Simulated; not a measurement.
Base system: KNbO$_{3}$ (space group P4mm, No. 99; a = 3.9920 Å, c = 4.2285 Å).

The values are results of PBE (PAW, no spin-orbit coupling), earlier PAW set, not measurements.

Before the change:

| Quantity | Result |
|---|---|
| Band gap | 1.60 eV |
| Width of the top valence band | 1.50 eV |
| Lattice parameter a | 7.544 bohr |

Modification: a negative pressure, −2 GPa.

Task: Predict the new band gap, width of the top valence band and lattice parameter a.

Result: The band gap goes up by 0.05 eV to 1.65 eV; the width of the top valence band grows by 0.25 eV to 1.75 eV; the lattice parameter a decreases by 0.276 bohr (7.544 bohr → 7.268 bohr).

Load acts through the strain it causes; cell and atoms are relaxed under it. Stability against distortions was not tested. This is not the structure that KNbO3 has at room temperature and ambient pressure.
